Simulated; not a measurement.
## A computed series for KF: point defects

Base system: a 16-atom supercell of KF in the rock salt structure (space group Fm-3m, No. 225) at its relaxed geometry.

```
KF
1.0
    0.00000     5.42076     5.42076
    5.42076     0.00000     5.42076
    5.42076     5.42076     0.00000
K F
8 8
Direct
  0.00000   0.00000   0.00000
  0.00000   0.00000   0.50000
  0.00000   0.50000   0.00000
  0.00000   0.50000   0.50000
  0.50000   0.00000   0.00000
  0.50000   0.00000   0.50000
  0.50000   0.50000   0.00000
  0.50000   0.50000   0.50000
  0.25000   0.25000   0.25000
  0.25000   0.25000   0.75000
  0.25000   0.75000   0.25000
  0.25000   0.75000   0.75000
  0.75000   0.25000   0.25000
  0.75000   0.25000   0.75000
  0.75000   0.75000   0.25000
  0.75000   0.75000   0.75000
```

One neutral defect a cell, atoms relaxed at fixed cell.

Calculations: PBE (plane waves to 420 eV, PAW, spin-orbit coupling left out), earlier PAW set.

```tsv
change	pressure	largest displacement of a host atom from its site in the perfect cell
perfect supercell	0.0 GPa	–
Ca on a K site, symmetric start	1.2 GPa	0.40 Å
Li interstitial (started 1.92 Å from the nearest host atom), symmetric start	3.7 GPa	0.45 Å
H interstitial (started 2.12 Å from the nearest host atom)	0.8 GPa	0.08 Å
K vacancy	0.4 GPa	0.16 Å
F interstitial (started 2.12 Å from the nearest host atom), symmetric start	2.1 GPa	0.37 Å
```

Other magnetic orders, which the real material may have, were not ruled out. The cell is small, so the values are those of an ordered compound at a high defect concentration; dilute-limit values will differ. A case with no gap was solved on a k-mesh chosen for an insulator, which is coarse for it. Defects with a symmetric start kept the site's symmetry and may sit on a saddle; the others started slightly shaken. Seeded moments were not kept for Ca on a K site and Li interstitial (started 1.92 Å from the nearest host atom).

The program is a code for electronic structure.
